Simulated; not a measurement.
Base system: CuI in the zinc blende structure (space group F-43m, No. 216; a = 6.078 Å). Axes: x, y, z lie along the cube axes.

(Cell as relaxed with PBE.)

Levels (PAW, earlier PAW set): PBE (420 eV, without spin-orbit coupling); PBEsol (420 eV, spin-orbit coupling left out).

Each level relaxes its own structure.

```tsv
base	PBE	PBEsol
volume per atom	28.06 Å³	26.19 Å³
lattice parameter a	6.078 Å	5.939 Å
band gap	1.10 eV	1.17 eV
```

Now apply this change: the symmetric strain tensor [0.0026 0.0018 0.0054; 0.0018 -0.0210 -0.0078; 0.0054 -0.0078 -0.0108], atoms relaxed at fixed cell.

```json
[
 {"quantity": "energy relative to the base (free energy F)", "PBE": "+4.2 meV/atom", "PBEsol": "+4.7 meV/atom"},
 {"quantity": "valley order (the lowest conduction-band minima on the path, energy above the VBM, named in the base's zone)", "PBE": "Γ 1.15 eV; L along [1-1-1] 2.03 eV; L along [111] 2.13 eV; L along [11-1] 2.16 eV", "PBEsol": "Γ 1.23 eV; L along [1-1-1] 2.00 eV; L along [111] 2.11 eV; L along [11-1] 2.13 eV"},
 {"quantity": "pressure (mean of the normal stresses, compression positive)", "PBE": "1.24 GPa", "PBEsol": "1.56 GPa"}
]
```

PBE's energy relative to the base lies 0.5 meV/atom below PBEsol's; both order the valleys alike; PBE's pressure lies 0.32 GPa below PBEsol's. Neither level is exact; PBEsol is the comparison here, not a measurement.

Spin-orbit coupling, missing from the scalar runs, can matter with I. Whether these cells are dynamically stable was not tested. All final runs are without spin polarisation.
